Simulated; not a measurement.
The parent structure is PbO (space group P4/nmm, No. 129; a = 4.0342 Å, c = 4.9937 Å; layered, stacked along the Cartesian z axis). Axes: x, y, z lie along a, b, c of the conventional cell.

The values are results of plane-wave PAW DFT at the PBE-D3(BJ) level (unnamed code 420 eV), spin-orbit coupling left out, not measurements.

For the base:

The shortest interatomic distance is 2.341 Å.

Modification: a pure shear with ε_xz = ε_zx = 0.0067; the atoms relax in the strained cell.

Task: What does the calculation give for the stress after the change?

Result: The stress (xx, yy, zz, yz, xz, xy; compression positive) amounts to (0.02, 0.02, 0.02, 0.00, -0.22, 0.00) GPa.

Task: Estimate the effect on the largest internal atomic displacement.

Result: The largest internal atomic displacement comes out as 0.013 Å.

Task: How does this affect the shortest interatomic distance?

Result: The shortest interatomic distance hardly moves (2.341 Å against 2.339 Å).

Whether these cells are dynamically stable was not tested. The program warned that a D3 coordination switch lies within reach, so dispersion energies are less smooth here.
